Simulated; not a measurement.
Consider CaAlSiH (space group P3m1, No. 156; a = 4.1259 Å, c = 4.7313 Å; a cell from a computed database, its experimental status unchecked).

Levels (PAW): r2SCAN (500 eV, without spin-orbit coupling); HSE06 (420 eV, without spin-orbit coupling).

Its gap is 0.64 eV with r2SCAN and 0.89 eV with HSE06.

Now apply this change: cell and atoms relaxed at a pressure of 3 GPa.

With r2SCAN the gap becomes 0.56 eV.

Q: If the HSE06 correction stayed the same, what would the HSE06 gap be, and what does the HSE06 run give?

A: A rigid correction of +0.25 eV gives 0.81 eV. The HSE06 run gives 0.80 eV, so the two effects roughly add.

Single points use the geometry relaxed with r2SCAN. The hybrid gap comes from the SCF mesh plus the semilocal run's edge points and a few special points and is an upper bound. Load acts through the strain it causes; cell and atoms are relaxed under it. No phonon test of stability was made.
